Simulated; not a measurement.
End structure of Br on the 1x1 (100) surface of monoclinic HfO2 (cut with top plane 2 O), one in a 1x1 cell, started at the site 'top O':

Host crystal: monoclinic HfO2, with a band gap (PBE, scalar-relativistic without spin-orbit coupling).

```xyz
25
Lattice="5.2120 0.0000 0.0000 0.0000 5.3525 0.0000 0.0000 0.0000 28.5000" Properties=species:S:1:pos:R:3 pbc="T T T"
O      0.9709     4.6213     9.5845
O      1.6351     1.9450     9.5845
Hf     0.3801     0.8579    10.6268
Hf     2.2259     3.5341    10.6268
O      3.8514     4.8211    11.3841
O      3.9666     2.1448    11.3841
O      1.2676     2.3508    12.0762
O      1.3384     5.0271    12.0762
Hf     2.8852     0.9369    12.8417
Hf     4.9328     3.6131    12.8417
O      3.4765     2.6859    13.8904
O      4.3415     0.0097    13.8904
O      0.8689     3.6071    14.6110
O      1.7446     0.9225    14.6039
Hf     0.2565     0.0112    15.6545
Hf     2.3311     2.6736    15.6588
O      3.8692     3.9549    16.4576
O      3.9430     1.2708    16.4950
O      1.2346     1.4621    17.0616
O      1.3337     4.1492    17.1068
Hf     2.9062     0.0550    17.8350
Hf     4.8731     2.7986    18.0020
O      3.4418     1.7207    18.9407
O      4.1656     4.3957    18.9484
Br     1.4363     2.5121    20.1276
```

Model: 25-atom slab, 9.3 Å thick at the start under the adsorbate (thin: gaps and levels are the slab's own), 4x4x1 mesh, Fermi-Dirac 0.01 eV, dipole correction, 12 atoms held, the rest relaxed; no symmetry held; spin-polarised, ending with about 1.0 μB a cell; orders that need a larger cell were not tried, no spin-orbit, no U, no dispersion correction. At the end it is bonded to Hf. In PBE it is, or lies within 0.03 eV of, the lowest of the starts that converged.

A negative adsorption energy means that the adsorbate is more stable on the surface than in its reference.

### Question
Predict the gap of the slab on its k-mesh from PBE.

### Answer
0.81 eV

### Question
Give the change of the step from the bottom to the top vacuum level, against the clean slab at the level PBE.

### Answer
-0.006 eV

### Question
Estimate the adsorption energy against ½ Br2(g) that PBE returns for this input.

### Answer
0.97 kcal/mol

### Question
Give the highest filled level below the top vacuum level at the level PBE.

### Answer
7.17 eV
